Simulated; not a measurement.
CdS under load (space group P6_3mc), the program with PBEsol with spin-orbit coupling, rigid bands. Condition of this run: biaxial stress xx = yy = 1 GPa (compression positive) (the target of the relaxation). Band gap 1.06 eV, N_c = 1.12e18 cm⁻³ and N_v = 3.74e19 cm⁻³ at 300 K, conductivity masses along x (a = (4.08, 0.00, 0.00) Å; b = (-2.04, 3.53, 0.00) Å; c = (0.00, 0.00, 6.78) Å) of 0.138 mₑ (electrons) and 1.04 mₑ (holes). Take k_BT = 0.02585 eV.

Task: What thermal injection velocity √(2k_BT/πm) limits a ballistic channel along the direction named?

Result: 1.45e7 cm/s for electrons and 5.28e6 cm/s for holes, a ratio of √(m_h/m_e) = 2.75, for dilute carriers.

Task: What built-in voltage has an abrupt junction with N_A = 1e17 and N_D = 1e17 cm⁻³, all dopants ionised?

Result: V_bi = E_g/e − (k_BT/e) ln(N_c N_v/(N_A N_D)) = 1.06 − 0.02585 × 8.34 = 0.84 V, for the computed gap.

Task: Find the intrinsic carrier density and the intrinsic Fermi level.

Result: n_i = √(N_c N_v) exp(−E_g/2k_BT) = 6.47e18 × exp(−20.50) = 8.1e9 cm⁻³. The level lies (k_BT/2) ln(N_v/N_c) = 45 meV from mid-gap (positive towards the conduction band). Each 0.1 eV added to the gap lowers n_i by a factor of 6.9.

Rigid bands with the computed gap, which PBEsol puts far too low for CdS: the real n_i is many orders of magnitude smaller and the real V_bi larger; masses take one relaxation time for all states.
